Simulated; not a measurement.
Junctions of AlP and GaP (001), zinc blende type, 6/6 superlattices on the lattice of Si with an added in-plane strain; offsets are GaP less AlP, HSE06 edges on the PBE line-up. Strains without a usable line-up are left out.

Methods: PBE (plane waves to 420 eV, PAW); HSE06 (plane waves to 420 eV, PAW). Geometries and values that name no level are of the first. Spin–orbit coupling is left out; PBE gaps are too small against experiment. HSE06 ran on meshes of its own (5×5×4); its edges and gaps are taken over the mesh and over extra points off it, mostly where PBE has its edges.

```tsv
lattice	added strain (%)	conduction offset (eV)
Si	-3	0.50
Si	-2	0.50
Si	-1	0.51
Si	0	0.52
Si	2	0.50
Si	3	0.44
```

Does y = a + b x describe these rows, with x the second column and y the third?

Poorly. Fitted to all rows but the one at x = -2, it gives a = 0.496 and b = -0.00807 and misses them by 0.022 (root mean square), 28 % of their range.
